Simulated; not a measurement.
# Element substitutions in K2Sn2O3

Consider K2Sn2O3 (space group R-3m, No. 166; a = 6.022 Å, c = 14.089 Å (hexagonal axes)).

Each row replaces one element on all its sites; cell and atoms are relaxed within the space group R-3m.

Calculations: unnamed code, PBEsol, PAW, cutoff 420 eV, scalar-relativistic without spin-orbit coupling.

```tsv
change	band gap	lattice parameter a
base	0.98 eV	6.022 Å
K → Sc	zero	5.329 Å
K → H	zero	5.928 Å
O → Se	0.38 eV	7.788 Å
```

No phonon test of stability was made. As relaxed here, Sc2Sn2O3, Sn2H2O3 and K2Sn2Se3 are hypothetical phases, not in the database extracts checked. The final runs are not spin-polarised. Sn2H2O3 and K2Sn2Se3 kept R-3m but changed shape markedly on relaxing and may have left the parent's structure type. In Sn2H2O3, symmetry holds the hydrogen atoms on the potassium sites, where they can't form normal O–H bonds, so its zero gap says nothing about a real hydroxide. The zero or small gap of Sc2Sn2O3 and Sn2H2O3 can change with the level of theory.
